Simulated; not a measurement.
Consider ScCuO2 (space group P6_3/mmc, No. 194; a = 3.2028 Å, c = 11.2844 Å).

Perturbation: an isotropic linear strain of +1.06 %, atoms relaxed at fixed cell.

Levels (PAW): PBEsol (420 eV, scalar-relativistic without spin-orbit coupling); r2SCAN (500 eV, no spin-orbit coupling).

The geometry is relaxed with PBEsol.

- PBEsol smallest direct gap: 2.33 eV
- PBEsol band gap: 2.33 eV
- PBEsol pressure: -4.63 GPa

Task: Predict the smallest direct gap, band gap and pressure from r2SCAN.

Result: The smallest direct gap grows by 0.25 eV (2.33 eV → 2.58 eV); the band gap goes up by 0.247 eV to 2.57 eV; the pressure grows by 2.074 GPa (-4.63 GPa → -2.55 GPa).

Single points use the geometry relaxed with PBEsol. Their cutoffs differ, which shifts pressures a little. Stability against distortions was not tested. No Hubbard U is applied. The final runs are not spin-polarised.
